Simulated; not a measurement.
Point defect Ga on the Si site (Ga_Si) in alpha quartz

Level of theory: PBE, PAW (plane waves to 420 eV). A supercell of 243 sites (3×3×3 repeats of a cell of 9 atoms) was used; the energies come from a Γ-point sampling of its zone. Site at the start: the Si site. Finite-size correction: monopole term and site-potential alignment. Dielectric constants: PBE linear response of the host. Host gap at this level: 5.68 eV. A cell of this size leaves errors of a few tenths of an eV. Levels are measured in PBE's own, too narrow, gap. PBE also tends to spread an oxygen hole over several atoms, where acceptors of this kind in quartz are known to trap it on one, so the neutral state's C2 symmetry and the acceptor level may come from the functional. Spin–orbit coupling is left out. Each state is the lowest found from its start.

Formation energies E_f are given with the Fermi level at the valence-band maximum. Chemical conditions: O-rich (Δμ(Si) = -8.33 eV, Δμ(Ga) = -4.56 eV, bounded by beta Ga2O3; only phases computed here count, gases as isolated molecules at 0 K). Reference phases: Ga: alpha gallium, Si: silicon.

Charges with a result: +1, 0, −1. Others weren't obtained, and one of them could lie lower, also by skipping a charge.

```tsv
charge	moment (μB)	point group	largest move off a lattice site (Å)	image correction with alignment (eV)	E_f, O-rich (eV)	above the lowest spin state (eV)
+1†	fractional	–	0.29	0.20	–	0.00
+1†	not spin-polarised	–	0.29	0.18	–	0.05
0	1.0	C2	0.30	0.00	1.92	0.00
−1	not spin-polarised	C2	0.32	0.26	2.63	0.00
```

† Not settled in this cell, so no level is given: charge +1: fractional moment, a level filled in part, level within 0.1 eV of a band edge or past it.

Point groups are those of the whole cell at tolerances of 0.03 and 0.1 Å ("near" where only the looser one holds); none is given for unsettled states.

Transition levels above the valence-band maximum: ε(0/−1) = 0.71 eV. With a charge missing or unsettled, these needn't be thermodynamic levels.

Flagged in the runs: a host whose relaxation on this sampling wasn't shown to rest, a strain field that reaches the edge of the cell, zone-centre sampling.

All states together cost very roughly 3 core-hours.
